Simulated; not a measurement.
Subject: the formation energy of Li4Si23 (Pm-3n) from the elements. Reaction: 4 Li (bcc) + 23 Si (diamond) → Li4Si23 (Pm-3n). Negative: the products are lower in energy. The value is per atom of the solid.

Li4Si23 (Pm-3n), 54 atoms in the cell; this is a structure built by hand that this text hasn't matched to a measured one, k-point mesh 4×4×4 on the run's own vectors.
```
Li4Si23
1.0
   10.18761     0.00000     0.00000
    0.00000    10.18761     0.00000
    0.00000     0.00000    10.18761
Li Si
8 46
Direct
  0.00000   0.00000   0.00000
  0.50000   0.50000   0.50000
  0.25000   0.50000   0.00000
  0.00000   0.75000   0.50000
  0.75000   0.50000   0.00000
  0.00000   0.25000   0.50000
  0.50000   0.00000   0.75000
  0.50000   0.00000   0.25000
  0.25000   0.00000   0.50000
  0.50000   0.75000   0.00000
  0.75000   0.00000   0.50000
  0.50000   0.25000   0.00000
  0.00000   0.50000   0.75000
  0.00000   0.50000   0.25000
  0.18381   0.18381   0.18381
  0.31619   0.68381   0.68381
  0.81619   0.81619   0.18381
  0.68381   0.31619   0.68381
  0.18381   0.81619   0.81619
  0.31619   0.31619   0.31619
  0.81619   0.18381   0.81619
  0.68381   0.68381   0.31619
  0.81619   0.81619   0.81619
  0.68381   0.31619   0.31619
  0.18381   0.18381   0.81619
  0.31619   0.68381   0.31619
  0.81619   0.18381   0.18381
  0.68381   0.68381   0.68381
  0.18381   0.81619   0.18381
  0.31619   0.31619   0.68381
  0.00000   0.30844   0.11671
  0.19156   0.50000   0.61671
  0.00000   0.69156   0.11671
  0.80844   0.50000   0.61671
  0.00000   0.69156   0.88329
  0.19156   0.50000   0.38329
  0.00000   0.30844   0.88329
  0.80844   0.50000   0.38329
  0.11671   0.00000   0.30844
  0.61671   0.19156   0.50000
  0.11671   0.00000   0.69156
  0.61671   0.80844   0.50000
  0.88329   0.00000   0.69156
  0.38329   0.19156   0.50000
  0.88329   0.00000   0.30844
  0.38329   0.80844   0.50000
  0.50000   0.61671   0.80844
  0.30844   0.11671   0.00000
  0.50000   0.61671   0.19156
  0.69156   0.11671   0.00000
  0.50000   0.38329   0.19156
  0.30844   0.88329   0.00000
  0.50000   0.38329   0.80844
  0.69156   0.88329   0.00000
```

Li (bcc, Im-3m), 1 atom in the cell, k-point mesh 24×24×24 on the run's own vectors. Conventional cell: a = b = c = 3.4393 Å, α = β = γ = 90.00°.

Si (diamond, Fd-3m), 2 atoms in the cell, k-point mesh 10×10×10 on the run's own vectors. Conventional cell: a = 5.470 Å, b = 5.470 Å, c = 5.470 Å, α = 90.00°, β = 90.00°, γ = 90.00°.

All numbers come from an electronic-structure code, plane waves with PAW, the program's default PAW set, cutoff 420 eV. The structures are at rest with PBE. Neutral cells; Fermi-Dirac smearing of at most 0.10 eV in the solids, energies taken to zero width. Larger cells are relaxed from a start prepared with the learned potential CHGNet, on a coarser mesh till forces fall under 0.03 eV/Å, which some starts already meet. A dispersion term (D3(BJ), or D4 for r2SCAN) was computed beside these levels and is taken off wherever the name lacks it. Nuclei at rest; no vibrational terms. The structures are the rest points that the relaxations reached, not proven lowest. Li4Si23 kept its starting Pm-3n symmetry, which holds Li at the centres of the silicon cages; off-centre Li, which could lower the energy, wasn't tried.

Q: What value does PBE give?

A: 0.04 eV/atom, for 4 Li (bcc) + 23 Si (diamond) → Li4Si23 (Pm-3n).
